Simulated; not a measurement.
SiO2, response to strain

Base system: SiO$_{2}$ in the rutile structure (space group P4_2/mnm, No. 136; a = 4.195 Å, c = 2.678 Å).

Strains are applied to the cell and any free atomic positions relax.

Computed with plane-wave PAW DFT at the PBEsol level (unnamed code 420 eV), spin-orbit coupling left out.

Notes on the quantities. energy relative to the base: free energy F.

```tsv
variant	width of the top valence band	energy relative to the base	electron mass
base	2.67 eV	0 meV/atom	0.37 mₑ along c, 0.47 mₑ across (at Γ)
isotropic strain −3.00 %	3.00 eV	+66 meV/atom	not given
isotropic strain −2.40 %	2.93 eV	+41 meV/atom	0.43 mₑ along c, 0.56 mₑ across (at Γ)
isotropic strain −1.80 %	2.86 eV	+23 meV/atom	0.41 mₑ along c, 0.53 mₑ across (at Γ)
isotropic strain −1.20 %	2.80 eV	+9.9 meV/atom	0.40 mₑ along c, 0.51 mₑ across (at Γ)
isotropic strain −0.60 %	…	…	…
```

Task: Some entries are withheld; estimate them.

Result: 
- isotropic strain −0.60 %, width of the top valence band: 2.74 eV
- isotropic strain −0.60 %, energy relative to the base: +2.4 meV/atom
- isotropic strain −0.60 %, electron mass: 0.38 mₑ along c, 0.49 mₑ across (at Γ)

The levels and masses belong to the bands next to the band gap. Effective masses come from finite differences of ±0.01 Å⁻¹. No phonon test of stability was made.
